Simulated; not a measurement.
**Convergence test for InCuS2 (I-42d, 8 atoms in the cell)**

```yaml
crystal:
  lattice:
    - [-2.77704, 2.77704, 5.59702]
    - [2.77704, -2.77704, 5.59702]
    - [2.77704, 2.77704, -5.59702]
  atoms:
    - { symbol: In, position: [0.50000, 0.50000, 0.00000] }
    - { symbol: In, position: [0.25000, 0.75000, 0.50000] }
    - { symbol: Cu, position: [0.75000, 0.25000, 0.50000] }
    - { symbol: Cu, position: [0.00000, 0.00000, 0.00000] }
    - { symbol: S, position: [0.87500, 0.90380, 0.52880] }
    - { symbol: S, position: [0.09620, 0.62500, 0.97120] }
    - { symbol: S, position: [0.37500, 0.34620, 0.47120] }
    - { symbol: S, position: [0.65380, 0.12500, 0.02880] }
```

Level of theory: PBE (plane waves, PAW).

The starting cell comes from a database of computed structures (which also holds hypothetical and non-ambient phases and stackings), without a prior relaxation at this level. Its lattice was rescaled by a random factor within 2.5 % of one. The program's pressure includes its estimate of the finite-basis (Pulay) stress. The shifted mesh does not hold Γ, so a gap read on it misses any band edge there.

Held fixed: kpoints.mp_grid.grid = 8 8 8; kpoints.mp_grid.shift = 0.5 0.5 0.5; hamiltonian.xc = pbe; hamiltonian.pseudopotentials = {kind: paw} (the program's default PAW files); scf.occupations.method = cold; scf.occupations.width = 0.0037 Ry.

ΔF is the free energy per atom less that of the last row (16).

```csv
basis.ecutrho_ratio,ΔF (meV/atom),pressure (GPa),largest force (eV/Å),gap on the mesh (eV)
2,-4.0,1.06,0.080,0.312
3,-0.08,0.86,0.080,0.312
4,0.00,0.85,0.080,0.312
5,0.00,0.85,0.080,0.312
6,0.00,0.85,0.080,0.312
8,0.00,0.85,0.080,0.312
10,0.00,0.85,0.080,0.312
12,0.00,0.85,0.080,0.312
16,0.00,0.85,0.080,0.312
```

Gap on the mesh within 0.01 eV of the last row: from basis.ecutrho_ratio = 2 on, the coarsest one. The value it settles on is 0.312 eV at this level of theory and with the other settings as held.

Largest force within 0.005 eV/Å of the last row: from basis.ecutrho_ratio = 2 on, the coarsest one. The value it settles on is 0.080 eV/Å at this level of theory and with the other settings as held.

The gap is read on the k-point mesh of the run and can differ from the gap over the whole zone at this level.

Keys are those of the program.
